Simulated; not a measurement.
System: CsCl-type CsCl. Method: Hartree–Fock (plane waves, PAW).

Total energies, extrapolated to zero smearing (they compare only within this program, potentials and cutoff; free atoms with spin allowed, lowest state found):

```csv
system,energy (eV/atom)
"CsCl-type CsCl, relaxed",-3337.5940
free Cs atom,-5605.8132
free Cl atom,-1064.4507
```

Q: Work out the cohesive energy per atom.

A: E_coh = [1 × (-5605.8132) + 1 × (-1064.4507)]/2 − (-3337.5940) = 2.46 eV/atom. The reference value is 3.33 ± 0.03 eV/atom (worked out here from tabulated enthalpies at 298 K, copied from a table, unchecked, brought to a static lattice with a Debye model, atoms in their spin–orbit ground levels; inputs from the CRC Handbook), a difference of -0.87 eV/atom.

The PAW data were made under PBE.

Note: the relaxed cell is over a tenth larger in volume than the published one. Hartree–Fock leaves out electron correlation, and with it the dispersion attraction between these large ions, so it binds the crystal too weakly.
